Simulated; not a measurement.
# Smallest direct gap on the k points sampled of tetragonal perovskite PbTiO₃ at several levels of theory

No measured gap is given here.

```json
[
 {"level (code)": "LDA+SOC", "value (eV)": "2.06"},
 {"level (code)": "BLYP", "value (eV)": "2.21"},
 {"level (code)": "PBE+SOC", "value (eV)": "2.13"},
 {"level (code)": "PBEsol+SOC", "value (eV)": "2.09"},
 {"level (code)": "RPBE", "value (eV)": "2.19"},
 {"level (code)": "r²SCAN+SOC", "value (eV)": "2.45"},
 {"level (code)": "HSE06+SOC", "value (eV)": "3.39"},
 {"level (code)": "PBE0", "value (eV)": "4.14"}
]
```

At these levels the smallest gap is indirect and lower: LDA+SOC 1.64, BLYP 1.80, PBE+SOC 1.71, PBEsol+SOC 1.67, RPBE 1.77, r²SCAN+SOC 2.02, HSE06+SOC 2.89, PBE0 3.63 eV. Computed values are for a static lattice. Levels without +SOC have no spin–orbit coupling; where heavier elements are present it shifts gaps, mostly down, and can invert bands.  Values are at the measured cell (atoms relaxed with PBEsol). Cutoffs and k meshes differ between the levels. The program's density-functional and Hartree–Fock values are scalar-relativistic unless marked +SOC, with PAW data made under PBE.

The program is a quantum-chemistry and plane-wave code.
